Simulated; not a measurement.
Start from InAgTe2 in the chalcopyrite structure (space group I-42d, No. 122).

```xyz
8
Lattice="-3.2843 3.2843 6.4997 3.2843 -3.2843 6.4997 3.2843 3.2843 -6.4997" Properties=species:S:1:pos:R:3 pbc="T T T"
In     0.0000     0.0000     6.4997
In     3.2843     0.0000     3.2499
Te     1.6055     1.6422     1.6249
Te    -1.6422     1.6789     4.8748
Te     1.6789     1.6422     8.1246
Te     4.9265     1.6055    -1.6249
Ag     0.0000     0.0000     0.0000
Ag     0.0000     3.2843     3.2499
```

Cartesian axes are those of the cell as printed.

Computed with PBE (plane waves to 420 eV, PAW, scalar-relativistic without spin-orbit coupling).

Before the change:

| Property | Value |
|---|---|
| Pressure | 0.0 GPa |

Modification: a pure shear with ε_xz = ε_zx = 0.0200; the atoms relax in the strained cell.

Q: Estimate the effect on the energy relative to the base.

A: The energy increases by 3.3 meV/atom.

Q: What happens to the largest internal atomic displacement?

A: The largest internal atomic displacement comes out as 0.044 Å.

Q: What does the calculation give for the pressure after the change?

A: The pressure (mean of the normal stresses, compression positive) is still 0.0 GPa.

No phonon test of stability was made. The final runs are not spin-polarised.

The program is an electronic-structure code.
